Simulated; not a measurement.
Start from BN (space group R3m, No. 160; a cell from a computed database, its experimental status unchecked; layered, stacked along the Cartesian z axis).

```
BN
1.0
    1.24971     0.72152     3.25299
   -1.24971     0.72152     3.25299
    0.00000    -1.44304     3.25299
B N
1 1
Direct
  0.99970   0.99970   0.99970
  0.33274   0.33274   0.33274
```

Cartesian axes are those of the cell as printed.

All numbers come from r2SCAN+rVV10 (PAW, no spin-orbit coupling), earlier PAW set.

For the base:

- Shortest interatomic distance = 1.443 Å

It is then changed as follows: tensor shear ε_yz = −1.79 % (engineering shear γ = -0.0358), atoms relaxed at fixed cell.

**Question.** How does this affect the energy relative to the base?

**Answer.** The energy hardly moves.

**Question.** What happens to the stress?

**Answer.** The stress (xx, yy, zz, yz, xz, xy; compression positive) comes out as (0.11, -0.31, 0.05, 0.21, 0.00, 0.00) GPa.

**Question.** How does this affect the shortest interatomic distance?

**Answer.** The shortest interatomic distance stays 1.443 Å.

The cells carry an imposed strain or load. Whether these cells are dynamically stable was not tested.
